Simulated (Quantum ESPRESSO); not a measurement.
# Quick settings and what they miss: Ga₂BiAs (P-4m2, 4 atoms in the cell)

Self-consistent single point.

```xyz
4
Lattice="4.3268 0.0000 0.0000 0.0000 4.3268 0.0000 0.0000 0.0000 6.1840" Properties=species:S:1:pos:R:3 pbc="T T T"
Ga     2.1634     0.0000     4.4880
Ga     0.0000     2.1634     1.6960
Bi     0.0000     0.0000     0.0000
As     2.1634     2.1634     3.0920
```

Method: LDA (PW92), PseudoDojo standard norm-conserving (LDA) pseudopotentials (plane waves; Quantum ESPRESSO).

Base settings: ecutwfc = 80 Ry; occupations = smearing; smearing = gaussian; degauss = 0.0073499 Ry; potentials = {Ga: Ga.upf, Bi: Bi.upf, As: As.upf}; K_POINTS = automatic 5 5 4 1 1 1; conv_thr = 1e-09 Ry.

Tight run (finer mesh or higher cutoff; not a proven limit): ecutwfc: 80 Ry → 112 Ry; conv_thr: 1e-09 Ry → 7.3e-11 Ry; K_POINTS: automatic 5 5 4 1 1 1 → automatic 7 7 6 1 1 1. It gave top of the valence band (on the code's own zero) 7.15 eV; gap on the k-point mesh 0.43 eV; pressure -4.64 GPa; largest force (vector length) 0.027 eV/Å.

Quick runs, as changes from the base:
- A: the base itself
- B: ecutwfc: 80 Ry → 42 Ry; smearing: gaussian → fermi-dirac; degauss: 0.0073499 Ry → 0.0099958 Ry; pseudopotentials: {Ga: Ga.upf, Bi: Bi.upf, As: As.upf} → {Ga: Ga.pbe-dn-kjpaw_psl.1.0.0.UPF, Bi: Bi_pbe_v1.uspp.F.UPF, As: As.pbe-n-rrkjus_psl.0.2.UPF}; K_POINTS: automatic 5 5 4 1 1 1 → automatic 4 4 4 1 1 1; ecutrho: default → 336 Ry; input_dft: default → pbesol [PBEsol]
- C: ecutwfc: 80 Ry → 64 Ry; degauss: 0.0073499 Ry → 0.0099958 Ry; K_POINTS: automatic 5 5 4 1 1 1 → automatic 2 2 2 1 1 1
- D: ecutwfc: 80 Ry → 48 Ry; conv_thr: 1e-09 Ry → 7.3e-05 Ry; K_POINTS: automatic 5 5 4 1 1 1 → automatic 1 1 1 1 1 1
- E: ecutwfc: 80 Ry → 56 Ry; K_POINTS: automatic 5 5 4 1 1 1 → automatic 4 4 4 1 1 1

Energies are extrapolated to zero smearing width, which holds to low order in the width alone (under cold and Methfessel-Paxton smearing the free energy itself is taken).

Dashes: energy of B, another energy zero; gap of C, D, left out as unsure on this mesh or at this smearing; time of C, D, E, under 30 s.

Gaps are read on each run's own mesh, which may miss the band edges.

† marks runs with another functional, U, potentials or spin treatment: their distance from the tight run is not a convergence error alone.

The count of work is k-points × plane waves × bands × iterations; it is no time. Core times come from one kind of shared machine and are given to one figure; runs under 30 s give none.

The starting cell comes from a database of computed structures (which also holds hypothetical and non-ambient phases and stackings), without a prior relaxation at this level. Its lattice was rescaled by a random factor within 2.5 % of one. Spin-orbit coupling is off. In the base run, with a pressure of about -5 GPa the cell is away from its equilibrium volume at this level. The shifted mesh does not hold Γ, so a gap read on it misses any band edge there.

```csv
run,energy less tight (meV/atom),pressure less tight (GPa),largest miss in a force vector (eV/Å),gap on the mesh less tight (eV),count of work / tight,core time / tight (rough)
A,-8.1,-0.11,0.008,0.447,0.22,0.2
B†,–,0.21,0.023,0.946,0.038,0.2
C,-40.9,-19.48,0.144,–,0.013,–
D,6945.2,-303.05,0.283,–,0.0056,–
E,1912.5,-88.74,0.038,0.892,0.064,–
```

Among the runs at the tight run's level, the energy misses run from 8.1 to 6945.2 meV/atom.

Left out of this page: 1 run of the series outside the window shown, repeating another row's setting, or not comparable.
